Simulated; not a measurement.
Cell and atoms of amorphous Si$_{36}$O$_{75}$H$_{6}$: The frame is taken from the quench, at a set temperature of 300 K (mean kinetic temperature of the stretch 381 K), run with the CHGNet potential and a short-range wall. O atoms were pushed apart under 1.9 Å during the dynamics, to hinder bonds among them. The volume is set by the preparation, not predicted. It is a model cell: composition and starting density were chosen by hand, and all elements were melted together. The stretch lasted under a few ps.

```
CELL_PARAMETERS angstrom
     12.02921     0.00000     0.00000
      0.00000    12.02921     0.00000
      0.00000     0.00000    12.02921
ATOMIC_POSITIONS crystal
  Si 0.49483 0.23613 0.85046
  Si 0.60935 0.06025 0.46728
  Si 0.89497 0.94518 0.17308
  Si 0.96499 0.52463 0.08894
  Si 0.38895 0.02004 0.55981
  Si 0.26424 0.66994 0.87650
  Si 0.13098 0.63380 0.36525
  Si 0.79622 0.18286 0.12217
  Si 0.24816 0.65862 0.56828
  Si 0.83642 0.35474 0.93190
  Si 0.22284 0.03825 0.35412
  Si 0.31273 0.40274 0.85175
  Si 0.61926 0.68739 0.71735
  Si 0.89277 0.25057 0.34921
  Si 0.06536 0.13379 0.74971
  Si 0.34823 0.04310 0.12707
  Si 0.43204 0.56966 0.14441
  Si 0.19606 0.49140 0.17950
  Si 0.53194 0.22125 0.62352
  Si 0.15366 0.28805 0.34618
  Si 0.85310 0.99401 0.42827
  Si 0.59350 0.66415 0.97971
  Si 0.83572 0.44092 0.51253
  Si 0.98758 0.37268 0.71107
  Si 0.06969 0.61410 0.75048
  Si 0.97034 0.97836 0.66099
  Si 0.26016 0.18327 0.92315
  Si 0.39925 0.78538 0.06313
  Si 0.26150 0.44665 0.46364
  Si 0.55433 0.18078 0.23523
  Si 0.89787 0.59755 0.31356
  Si 0.85743 0.76071 0.75657
  Si 0.39600 0.80803 0.69313
  Si 0.59157 0.47010 0.57576
  Si 0.81503 0.70948 0.11305
  Si 0.49848 0.42632 0.33941
  O  0.56301 0.23369 0.96777
  O  0.14078 0.50591 0.41599
  O  0.19386 0.61747 0.24634
  O  0.30539 0.02244 0.45859
  O  0.29015 0.53025 0.56656
  O  0.62869 0.17390 0.54284
  O  0.22201 0.31352 0.46692
  O  0.92858 0.64833 0.05326
  O  0.51805 0.56529 0.04305
  O  0.39039 0.92221 0.07254
  O  0.70830 0.67117 0.04870
  O  0.02711 0.92329 0.14770
  O  0.26662 0.11461 0.04332
  O  0.14843 0.66246 0.65256
  O  0.84348 0.25872 0.22051
  O  0.72520 0.99057 0.46134
  O  0.19451 0.36792 0.24844
  O  0.25147 0.31741 0.94195
  O  0.85184 0.54907 0.42822
  O  0.11075 0.95951 0.37461
  O  0.82286 0.23518 0.00211
  O  0.35823 0.94131 0.66814
  O  0.72635 0.45191 0.59288
  O  0.06066 0.25622 0.69073
  O  0.27310 0.36816 0.72166
  O  0.85138 0.06106 0.12741
  O  0.81576 0.78895 0.88003
  O  0.56720 0.10656 0.34361
  O  0.62574 0.63784 0.84749
  O  0.82129 0.84544 0.11049
  O  0.57768 0.47280 0.44003
  O  0.93798 0.50947 0.22013
  O  0.09901 0.03615 0.65907
  O  0.94124 0.42225 0.59345
  O  0.51178 0.52607 0.24876
  O  0.52615 0.31001 0.27110
  O  0.51197 0.76784 0.98661
  O  0.06839 0.47560 0.75315
  O  0.13389 0.66828 0.85548
  O  0.82059 0.33790 0.42297
  O  0.66733 0.17279 0.15902
  O  0.51433 0.35960 0.60559
  O  0.80709 0.68117 0.24679
  O  0.36833 0.42507 0.37512
  O  0.45051 0.12986 0.16868
  O  0.92345 0.96115 0.53315
  O  0.86669 0.92926 0.30639
  O  0.29105 0.73710 0.99661
  O  0.41341 0.15263 0.60030
  O  0.71067 0.40269 0.92014
  O  0.15244 0.13467 0.85490
  O  0.37999 0.16279 0.85935
  O  0.94038 0.64959 0.74990
  O  0.33272 0.75345 0.79358
  O  0.50576 0.98048 0.50240
  O  0.88092 0.12984 0.40432
  O  0.32632 0.49211 0.12953
  O  0.89765 0.34529 0.80598
  O  0.20133 0.70882 0.45039
  O  0.93687 0.85835 0.71329
  O  0.44663 0.36543 0.84059
  O  0.73925 0.73999 0.70009
  O  0.91520 0.43630 0.00345
  O  0.00662 0.67346 0.33930
  O  0.29602 0.53691 0.87506
  O  0.57311 0.19305 0.74892
  O  0.39426 0.69873 0.16459
  O  0.57302 0.59056 0.63445
  O  0.35781 0.73068 0.59087
  O  0.93911 0.07805 0.76052
  O  0.17504 0.15951 0.32979
  O  0.01971 0.29036 0.34647
  O  0.09809 0.49550 0.08650
  O  0.53263 0.79521 0.70575
  O  0.28331 0.00378 0.23786
  H  0.61884 0.29178 0.97228
  H  0.20723 0.41384 0.72105
  H  0.07584 0.97094 0.19276
  H  0.69487 0.48015 0.89579
  H  0.85952 0.83526 0.93310
  H  0.13222 0.88221 0.38160
```

The numbers are results of PBE, scalar-relativistic without spin-orbit coupling (plane waves to 420 eV, PAW), not measurements. Sampling: the zone centre alone; Fermi-Dirac width 0.02 eV; no spin polarisation.

### Question
What static pressure (without the ions' kinetic part) does the frame have on this sampling and cutoff?

### Answer
0.4 kbar

### Question
What forces act on the atoms?

### Answer

| atom | Fx | Fy | Fz |
|---|---|---|---|
| Si1 | -0.76 | 1.02 | 2.06 |
| Si2 | -0.06 | 0.62 | -1.95 |
| Si3 | -0.23 | -1.73 | 0.71 |
| Si4 | 1.43 | -0.62 | 0.16 |
| Si5 | 1.31 | 1.52 | 1.25 |
| Si6 | 1.72 | 1.20 | 2.47 |
| Si7 | 0.68 | -1.61 | -1.04 |
| Si8 | -0.96 | -0.40 | 1.04 |
| Si9 | 1.04 | 0.33 | -1.16 |
| Si10 | 0.71 | -0.80 | -0.31 |
| Si11 | -0.45 | -0.57 | -0.28 |
| Si12 | 1.84 | -0.83 | -1.40 |
| Si13 | -1.89 | 0.58 | 1.31 |
| Si14 | -0.57 | 0.31 | -0.80 |
| Si15 | 0.61 | 0.30 | 0.05 |
| Si16 | 1.44 | 0.52 | 0.03 |
| Si17 | 1.75 | -0.19 | 2.10 |
| Si18 | 1.54 | 0.01 | 0.48 |
| Si19 | -1.25 | 0.73 | -0.55 |
| Si20 | -0.58 | 0.12 | 1.61 |
| Si21 | 0.25 | 2.53 | -3.53 |
| Si22 | -0.26 | -1.61 | -0.14 |
| Si23 | -0.89 | -0.75 | -1.50 |
| Si24 | 0.72 | -0.48 | -0.23 |
| Si25 | -0.50 | -0.67 | 0.34 |
| Si26 | 0.19 | 0.76 | 0.32 |
| Si27 | 0.83 | -1.13 | 0.57 |
| Si28 | -0.77 | 1.48 | -1.47 |
| Si29 | 0.02 | -1.52 | -1.40 |
| Si30 | 0.48 | 0.81 | -0.89 |
| Si31 | -1.36 | 1.43 | -1.11 |
| Si32 | 1.22 | -0.64 | 1.05 |
| Si33 | 1.42 | 1.53 | -0.97 |
| Si34 | 0.59 | -1.20 | -1.40 |
| Si35 | 1.74 | 1.05 | 0.85 |
| Si36 | 0.13 | 0.42 | -1.17 |
| O37 | -0.35 | -0.70 | -0.46 |
| O38 | 0.65 | -0.08 | 0.69 |
| O39 | -0.14 | -1.53 | -0.65 |
| O40 | -1.16 | 0.01 | -0.48 |
| O41 | 0.54 | -0.92 | -0.69 |
| O42 | 0.03 | -0.80 | -0.39 |
| O43 | -0.98 | 1.28 | -0.34 |
| O44 | -1.29 | 1.12 | 0.61 |
| O45 | 1.21 | 0.22 | -2.22 |
| O46 | -0.10 | 0.13 | 0.59 |
| O47 | -1.31 | -0.62 | -0.64 |
| O48 | -0.18 | 0.43 | 0.05 |
| O49 | 0.13 | -0.07 | -0.41 |
| O50 | -1.51 | 0.18 | 0.39 |
| O51 | 1.42 | 0.65 | 1.42 |
| O52 | -1.94 | -0.22 | 0.53 |
| O53 | 0.06 | 1.90 | -1.83 |
| O54 | -0.23 | 0.93 | -0.08 |
| O55 | -0.24 | -0.35 | 1.08 |
| O56 | 0.83 | 0.40 | -0.31 |
| O57 | 0.18 | 1.40 | -1.69 |
| O58 | 0.60 | -1.14 | -0.34 |
| O59 | 0.42 | -0.17 | -0.02 |
| O60 | -0.76 | 1.20 | 0.30 |
| O61 | 0.25 | 0.59 | 1.85 |
| O62 | 0.09 | 0.25 | -0.61 |
| O63 | 0.70 | 1.02 | 1.65 |
| O64 | 1.03 | -1.04 | 1.90 |
| O65 | -0.63 | -0.31 | 0.38 |
| O66 | 0.95 | 0.39 | -0.41 |
| O67 | -0.18 | -0.11 | 0.12 |
| O68 | -0.65 | -1.06 | 0.50 |
| O69 | 0.00 | -1.34 | -0.82 |
| O70 | 0.06 | -0.32 | 0.30 |
| O71 | -0.79 | 0.41 | -0.65 |
| O72 | 0.24 | 0.35 | 0.83 |
| O73 | -0.27 | 1.43 | 0.17 |
| O74 | 0.47 | 0.56 | 0.05 |
| O75 | -1.42 | 0.16 | 0.51 |
| O76 | -0.06 | 0.52 | 0.90 |
| O77 | -0.98 | -0.08 | -0.10 |
| O78 | 0.69 | -0.56 | 0.65 |
| O79 | 0.81 | -1.31 | 0.55 |
| O80 | -1.02 | 0.99 | 1.63 |
| O81 | -1.73 | -1.36 | -1.25 |
| O82 | 1.19 | -0.30 | 1.96 |
| O83 | 0.19 | 0.51 | 1.44 |
| O84 | -0.94 | -1.05 | -1.90 |
| O85 | 0.39 | -0.36 | -0.12 |
| O86 | -0.25 | 0.82 | -0.32 |
| O87 | -0.39 | 0.12 | -0.19 |
| O88 | -0.35 | -0.72 | 0.08 |
| O89 | -0.70 | 0.43 | -0.35 |
| O90 | -0.89 | -0.83 | 1.35 |
| O91 | 0.87 | -0.39 | 0.76 |
| O92 | -0.09 | -1.44 | 0.12 |
| O93 | -2.23 | -0.78 | -0.28 |
| O94 | -1.20 | -0.26 | 1.53 |
| O95 | -0.05 | 0.81 | -0.07 |
| O96 | 0.73 | 0.90 | -0.57 |
| O97 | -0.45 | 0.51 | 0.22 |
| O98 | 0.61 | -0.31 | -2.05 |
| O99 | -0.46 | -0.34 | -0.21 |
| O100 | 0.01 | 0.71 | 0.92 |
| O101 | 0.58 | -0.29 | -0.04 |
| O102 | -0.25 | 0.49 | 0.21 |
| O103 | 1.04 | 0.53 | 1.34 |
| O104 | -0.25 | -0.16 | 0.28 |
| O105 | -0.07 | 0.18 | -0.79 |
| O106 | -0.64 | -0.60 | -0.47 |
| O107 | 0.66 | -0.99 | -0.30 |
| O108 | 0.00 | 0.69 | 0.41 |
| O109 | 0.74 | 0.17 | -0.20 |
| O110 | -0.30 | -0.59 | 0.17 |
| O111 | -0.32 | -0.39 | 0.44 |
| H112 | -0.03 | 0.24 | -0.06 |
| H113 | -0.97 | 0.04 | -0.91 |
| H114 | -0.20 | -0.49 | -0.24 |
| H115 | 0.19 | -0.93 | 0.08 |
| H116 | -0.60 | -0.65 | -0.84 |
| H117 | -0.17 | -0.23 | 0.17 |
(forces in eV/Å)
